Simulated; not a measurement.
**OH on the (0001) surface of corundum (every outer O closed by H; a constructed slab, bottom: 3 O), one in a cell of 20 Å², started at the site 'top H #2'**

Host crystal: corundum, with a band gap (PBE, scalar-relativistic without spin-orbit coupling).

The numbers are results of r2SCAN, at the PBE geometry and the start's symmetry (plane waves to 500 eV, PAW), not measurements.

Model: 26-atom slab, 8.3 Å thick at the start with caps and adatoms under the adsorbate (thin: gaps and levels are the slab's own), 5x5x1 mesh, Fermi-Dirac 0.01 eV, dipole correction, single point; no symmetry held, on the structure that PBE left; spin-polarised, ending with about 1.0 μB a cell; orders that need a larger cell were not tried, no spin-orbit, no U, no dispersion correction. The program's check for a lower electronic state was not made. At the end the adsorbate's O holds one H taken from the surface (0.99 Å), and the water so formed stays hydrogen-bonded to a surface OH (O···H 1.78 Å); most of the moment sits on the surface O that lost its H. In PBE it is, or lies within 0.03 eV of, the lowest of the starts that converged; the order may differ at this level.

```json
{
 "energy of the end state, in which the adsorbate took H from the surface and became H2O, against H2O(g) − ½ H2(g) at the same level": "2.21 eV",
 "gap_of_the_slab_on_its_k_mesh": "1.29 eV",
 "highest_filled_level_below_the_top_vacuum_level": "7.31 eV",
 "change_of_the_step_from_the_bottom_to_the_top_vacuum_level_against_the_clean_slab": "1.51 eV",
 "height of the binding atom over the mean of the host atoms within 0.3 Å of the top one (an H of a surface OH; the H taken is not counted)": "1.479 Å",
 "magnetic_moment_of_the_cell": "1.00 μB",
 "caution": "the clean host was not checked against rearrangement in a larger or rattled cell",
 "note": "in the relaxation the adsorbate left its starting site by 1.3 Å",
 "cost": "roughly 6 core-minutes"
}
```

A negative adsorption energy means that the adsorbate is more stable on the surface than in its reference.
